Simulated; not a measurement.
A computed series for K3Sb: response to strain

The parent structure is K₃Sb (space group P6_3/mmc, No. 194; a = 6.015 Å, c = 10.677 Å). Axes: x lies along a and z along c of the hexagonal cell.

Strains are applied to the cell and any free atomic positions relax.

All numbers come from PBEsol (plane waves to 420 eV, PAW, without spin-orbit coupling).

Notes on the quantities. energy relative to the base: free energy F.

| case | smallest direct gap | electron mass | energy relative to the base | volume per atom |
|---|---|---|---|---|
| base | 0.46 eV | 0.091 mₑ along c, 0.13 mₑ across (at Γ) | 0 meV/atom | 41.81 Å³ |
| uniaxial strain ε_zz = −3.00 % | 0.48 eV | 0.094 mₑ along z, 0.14 mₑ across (at Γ) | +3.7 meV/atom | 40.56 Å³ |
| uniaxial strain ε_zz = −2.25 % | 0.47 eV | 0.093 mₑ along z, 0.13 mₑ across (at Γ) | +2.0 meV/atom | 40.87 Å³ |
| uniaxial strain ε_zz = −1.50 % | 0.47 eV | 0.092 mₑ along z, 0.13 mₑ across (at Γ) | +0.9 meV/atom | 41.19 Å³ |
| uniaxial strain ε_zz = −0.75 % | 0.47 eV | 0.091 mₑ along z, 0.13 mₑ across (at Γ) | +0.2 meV/atom | 41.50 Å³ |

Spin-orbit coupling, missing from the scalar runs, can matter with Sb. Masses are band curvatures over ±0.01 Å⁻¹ around the edge. Whether these cells are dynamically stable was not tested.

The program is a first-principles code.
